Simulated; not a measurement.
ZnInGaO4: response to strain

Start from ZnInGaO4 (space group R3m, No. 160).

```xyz
7
Lattice="1.6780 0.9688 8.7047 -1.6780 0.9688 8.7047 0.0000 -1.9376 8.7047" Properties=species:S:1:pos:R:3 pbc="T T T"
In     0.0000     0.0000    26.0335
Ga     0.0000     0.0000     5.5611
Zn     0.0000     0.0000    20.4001
O      0.0000     0.0000     3.5640
O      0.0000     0.0000    22.9534
O      0.0000     0.0000     7.5411
O      0.0000     0.0000    18.4029
```

Cartesian axes are those of the cell as printed.

Strains are applied to the cell and any free atomic positions relax; under biaxial strain the out-of-plane vector relaxes too.

Method: PBE (PAW, without spin-orbit coupling), earlier PAW set.

Candidates:
(a) biaxial strain −1.21 %, plane normal [001], relaxed out of plane
(b) tensor shear ε_xz = +1.54 %
(c) biaxial strain −3.73 %, plane normal [001], relaxed out of plane
(d) biaxial strain +4.09 %, plane normal [001], relaxed out of plane
(e) uniaxial strain ε_yy = +1.02 %

Notes on the quantities. energy relative to the base: free energy F.

Problem. Order them by energy relative to the base, lowest first.

Solution. (e) uniaxial strain ε_yy = +1.02 % (+0.9 meV/atom), (b) tensor shear ε_xz = +1.54 % (+2.1 meV/atom), (a) biaxial strain −1.21 %, plane normal [001], relaxed out of plane (+2.9 meV/atom), (d) biaxial strain +4.09 %, plane normal [001], relaxed out of plane (+27 meV/atom), (c) biaxial strain −3.73 %, plane normal [001], relaxed out of plane (+30 meV/atom)

No phonon test of stability was made.
